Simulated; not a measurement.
## What Hf → W does to HfO2

The parent structure is HfO2 (space group Pca2_1, No. 29; a = 5.228 Å, b = 5.017 Å, c = 5.042 Å).

Modification: W takes the place of Hf on all its sites, then cell and atoms are relaxed.

Computed with PBEsol, no SOC. k-mesh 7×7×6 (Γ-centred); smearing 0.05 eV (Fermi–Dirac), for the changed cell.

```yaml
volume_per_atom: 10.90 Å³ (base 11.02 Å³)
density: 10.96 g/cm³ (base 10.57 g/cm³)
space_group: Cmc2_1 (No. 36) (base Pca2_1 (No. 29))
shortest_interatomic_distance: 2.004 Å (base 2.030 Å)
band_gap: 0.13 eV (base 4.36 eV)
gap_character: indirect, Γ–S (70 % along) → Γ–Y (47 % along)
smallest_direct_gap: 0.29 eV (base 4.56 eV)
electron_mass: 1.3 mₑ along a, 0.50 mₑ along b, 0.77 mₑ along c (off the special points)
```

Final structure:

```xyz
6
Lattice="2.5861 -2.7206 0.0000 2.5861 2.7206 0.0000 0.0000 0.0000 4.6482" Properties=species:S:1:pos:R:3 pbc="T T T"
W      2.5861     2.0626     1.0470
W      2.5861    -2.0626     3.3711
O      1.2458     0.7241     0.3039
O      3.9265    -0.7241     2.6280
O      3.9265     0.7241     0.3039
O      1.2458    -0.7241     2.6280
```

Spin-orbit coupling, missing from the scalar runs, can matter with Hf and W. Masses are band curvatures over ±0.01 Å⁻¹ around the edge. Whether these cells are dynamically stable was not tested. As relaxed here, WO2 is a hypothetical phase, not in the database extracts checked. This is not the structure that HfO2 has at room temperature and ambient pressure. A zero or small gap of WO2 can be the functional's error rather than a property of the material. Labels are those of the standard path for the cell's own space group.
